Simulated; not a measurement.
**A self-consistent single point of Tl₂GeBr₆ (Fm-3m, 9 atoms in the cell) with the unnamed code**

Computed with PBEsol, default PAW files made with PBE (plane waves; the unnamed code).

Input as run:

Unnamed-code input:
```yaml
crystal:
  lattice:
    - [0.00000000, 5.07911700, 5.07911700]
    - [5.07911700, 0.00000000, 5.07911700]
    - [5.07911700, 5.07911700, 0.00000000]
  atoms:
    - { symbol: Tl, position: [0.25000000, 0.25000000, 0.25000000] }
    - { symbol: Tl, position: [0.75000000, 0.75000000, 0.75000000] }
    - { symbol: Ge, position: [0.00000000, 0.00000000, 0.00000000] }
    - { symbol: Br, position: [0.76300000, 0.23700000, 0.23700000] }
    - { symbol: Br, position: [0.23700000, 0.76300000, 0.76300000] }
    - { symbol: Br, position: [0.23700000, 0.76300000, 0.23700000] }
    - { symbol: Br, position: [0.76300000, 0.23700000, 0.76300000] }
    - { symbol: Br, position: [0.23700000, 0.23700000, 0.76300000] }
    - { symbol: Br, position: [0.76300000, 0.76300000, 0.23700000] }
kpoints:
  mp_grid:
    grid: [4, 4, 4]
hamiltonian:
  xc: pbesol
  pseudopotentials:
    kind: paw
scf:
  occupations:
    method: methfessel_paxton
    width: 0.02 Ry
output:
  forces: true
  eigenvalues: true
  stress: true
```

The program printed (abridged):

```
WARN basis.ecutwfc = 420 eV, the default
WARN dft: RAYON_NUM_THREADS=1 ignored (pool sized by the plan → 1); use --threads N
Pseudopotentials: kind: paw
Pseudopotential: Tl, paw, valence charge 13
Pseudopotential: Ge, paw, valence charge 14
Pseudopotential: Br, paw, valence charge 7
Crystal: 9 atoms, lattice volume = 262.056 Å³
Basis set: ecut = 420 eV, 5065 PW (Γ), exchange–correlation on 100×100×100 points (8 copies of the dense FFT grid, shifted against one another)
Bands: 50, of which v1, the nominal top of the filled ones, is band 41 counted from 1 (40 counted from 0)
Symmetry: 48 space group operations
Space group: Fm-3m (ITA 225), of the structure as read, at distance tolerance 6.4e-5 Å
k-points: 8 of 64
PAW frozen core: Tl, regenerated for the run's functional, and the local potential with it
PAW frozen core: Ge, regenerated for the run's functional, and the local potential with it
PAW frozen core: Br, regenerated for the run's functional, and the local potential with it
Initial density: superposition of atomic densities (neutral atoms: chi_scale 0, normalization atom), corrected by the library's trained network
Initial wavefunctions: pseudopotential atomic-orbital guess
Eigensolver: davidson
Functional: x = pbesol(κ = 0.804, μ = 0.12345679012345678), c = pbesol(β = 0.046)
SCF iter   1: F=—  HF=-43269.219047 eV  |F-HF|=—  |Δ(HF+E_count)|=         —  Δρ=2.46e-3  dr2=2.26e-2  ethr=1.77e-3  ⟨swp⟩=9.4  Hψ=1831  notcnv=0
all-band conjugate gradients solve this SCF's bands
preconditioner: auto → Resta (q_TF=auto, 2.248 Å⁻¹)
SCF iter   2: F=—  HF=-43269.216935 eV  |F-HF|=—  |Δ(HF+E_count)|=   2.11e-3  S|Δr|=    0.00e0  Δρ=1.39e-3  dr2=6.80e-3  ethr=2.76e-5  ⟨swp⟩=2.0  Hψ=615  notcnv=0
SCF iter   3: F=—  HF=-43269.216552 eV  |F-HF|=—  |Δ(HF+E_count)|=   3.83e-4  S|Δr|=    0.00e0  Δρ=3.48e-4  dr2=8.13e-4  ethr=8.30e-6  ⟨swp⟩=2.1  Hψ=664  notcnv=0
SCF iter   4: F=—  HF=-43269.216436 eV  |F-HF|=—  |Δ(HF+E_count)|=   1.16e-4  S|Δr|=    0.00e0  Δρ=1.47e-4  dr2=7.71e-5  ethr=9.92e-7  ⟨swp⟩=2.1  Hψ=624  notcnv=0
SCF iter   5: F=—  HF=-43269.216346 eV  |F-HF|=—  |Δ(HF+E_count)|=   8.97e-5  S|Δr|=    0.00e0  Δρ=5.09e-5  dr2=5.16e-6  ethr=9.41e-8  ⟨swp⟩=2.0  Hψ=709  notcnv=0
SCF iter   6: F=—  HF=-43269.216342 eV  |F-HF|=—  |Δ(HF+E_count)|=   3.99e-6  S|Δr|=    0.00e0  Δρ=1.66e-5  dr2=9.32e-7  ethr=6.29e-9  ⟨swp⟩=2.0  Hψ=685  notcnv=0
SCF iter   7: F=-43269.216343 eV  HF=-43269.216343 eV  |F-HF|=7.57e-8  |Δ(HF+E_count)|=   7.77e-7  S|Δr|=    0.00e0  Δρ=4.45e-6  dr2=9.30e-8  ethr=1.22e-10  ⟨swp⟩=10.1  Hψ=2191  notcnv=0
WARN: on these k-points the computed levels leave a gap of 0.8618 eV at the electron count, 3.2 widths of the methfessel_paxton smearing (0.2721 eV) …
SCF 1 converged in 7 iterations: F = -43269.216343 eV  dr2 = 9.30e-8
SCF converged after 7 iterations
Stability not checked (fill_not_monotonic)
Free energy (F): -43269.216343 eV
Harris-Foulkes:  -43269.216343 eV  (|F-HF|=7.57e-8)
Internal energy: -43269.246964 eV  (E = F + TS)
E sigma→0 (E₀):  -43269.223998 eV
Entropy (-TS):   0.030621 eV (3.402 meV/atom)
Fermi energy:    4.337312 eV
Step filling:    the computed levels leave a gap of 0.8618 eV = 3.2 smearing widths
--- Per-component energies (eV) ---
  E_band       = -353.186273
  E_kinetic    = 1577.567193
  E_local      = -6683.299788  (includes V_loc(G=0)·N_el)
  E_nonlocal   = 1488.191108
  E_hartree    = 2582.785834
  E_xc         = -2101.680263
  E_vxc        = -971.613710  (∫ρ·V_xc dr)
  E_paw        = -35230.912125  (= ΣΔE_a)
  E_vpaw       = -929.601194  (= ΣTr[D̂ρ^β])
  E_aug_tail   = 0.000473  (compensation charges beyond the density's cutoff)
  E_ewald      = -4903.447485
  E_core_change = 1.548088  (= ΣΔE_core)
  E_smearing   = 0.030621  (= −TS)
  E_closure    = -0.000000  (closes the sum)
  Σ components = -43269.216343   (vs F -43269.216343, Δ=0.00e0)
--- Forces (eV/Å), atoms counted from 1 ---
  atom   1  Tl    -0.00000000     0.00000000     0.00000000
  atom   2  Tl     0.00000000    -0.00000000    -0.00000000
  atom   3  Ge     0.00000000     0.00000000    -0.00000000
  atom   4  Br     0.86237565    -0.00000000    -0.00000000
  atom   5  Br    -0.86237565     0.00000000     0.00000000
  atom   6  Br     0.00000000     0.86237565     0.00000000
  atom   7  Br    -0.00000000    -0.86237565    -0.00000000
  atom   8  Br    -0.00000000     0.00000000     0.86237565
  atom   9  Br    -0.00000000    -0.00000000    -0.86237565
  max |Σ_I F_I| component: 1.13e-16 eV/Å
--- Stress (GPa, compression-positive) ---
        1.937450       0.000000      -0.000000
       -0.000000       1.937450      -0.000000
        0.000000      -0.000000       1.937450
  P = ⅓ Tr σ = 1.9374 GPa (19.374 kbar)
  The stress holds the Pulay correction. Without it, at fixed plane waves, as pw.x and ABINIT print it: P = 1.9122 GPa
--- Band table (eV; the first three rows and the last of 8) ---
  k-point 0: bands = ["-20.4497", "-20.4497", "-20.3912", "-20.3912", "-20.3912", "-10.9041", "-9.6462", "-9.6462", "-9.6462", "-9.1127", "-9.1127", "-5.3779", "-5.3779", "-5.3779", "-5.3745", "-5.3745", "-5.3650", "-5.3650", "-5.3593", "-5.3593", [...]
  k-point 1: bands = ["-20.4497", "-20.4497", "-20.3912", "-20.3912", "-20.3912", "-10.8504", "-9.7330", "-9.6150", "-9.6150", "-9.1511", "-9.1511", "-5.3834", "-5.3834", "-5.3818", "-5.3740", "-5.3740", "-5.3722", "-5.3722", "-5.3695", "-5.3639", [...]
  k-point 2: bands = ["-20.4497", "-20.4497", "-20.3912", "-20.3912", "-20.3912", "-10.7881", "-9.8274", "-9.5778", "-9.5778", "-9.1956", "-9.1956", "-5.3863", "-5.3863", "-5.3852", "-5.3852", "-5.3849", "-5.3802", "-5.3696", "-5.3696", "-5.3689", [...]
  k-point 7: bands = ["-20.4497", "-20.4497", "-20.3912", "-20.3912", "-20.3912", "-10.7506", "-9.6944", "-9.6700", "-9.6700", "-9.2500", "-9.1595", "-5.3914", "-5.3914", "-5.3896", "-5.3896", "-5.3846", "-5.3827", "-5.3774", "-5.3744", "-5.3676", [...]
```

The run converged in 7 iterations.

The starting cell was generated: these elements placed on a structure prototype, without a prior relaxation; it need not be a known phase or ordering of this composition. Its lattice was rescaled by a random factor within 2.5 % of one. Spin-orbit coupling is off. The unnamed code's pressure includes its estimate of the finite-basis (Pulay) stress. The printed gap of 0.8618 eV is only that between the levels on this 4×4×4 mesh, not a converged band gap. The smearing is wide for it and leaves a term of 0.0306 eV in the free energy.
